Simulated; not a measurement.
## K2S: response to strain

Take K$_{2}$S in the anti-fluorite structure (space group Fm-3m, No. 225) as the base.

```
CELL_PARAMETERS angstrom
      0.00000     3.73098     3.73098
      3.73098     0.00000     3.73098
      3.73098     3.73098     0.00000
ATOMIC_POSITIONS crystal
  K  0.25000 0.25000 0.25000
  K  0.75000 0.75000 0.75000
  S  0.00000 0.00000 0.00000
```

Cartesian axes are those of the cell as printed.

Strains are applied to the cell and any free atomic positions relax; under biaxial strain the out-of-plane vector relaxes too.

Computed with PBE (PAW, no spin-orbit coupling).

Notes on the quantities. energy relative to the base: free energy F.

```csv
"biaxial strain, plane normal [001], relaxed out of plane (%)",energy relative to the base (meV/atom)
0,0.0
0.5,0.2
1,0.8
1.5,?
2,3.2
2.5,5.0
3,7.1
```

Problem. Fit ΔE = Aε² + Bε³ (ε in %) to the rows shown and predict the withheld row.

Solution. Least squares on the printed values gives A = 0.827 and B = -0.012 meV/atom (largest residual 0.0 meV/atom); this predicts 1.8 meV/atom, and the run gives 1.8 meV/atom, in agreement.

No phonon test of stability was made.
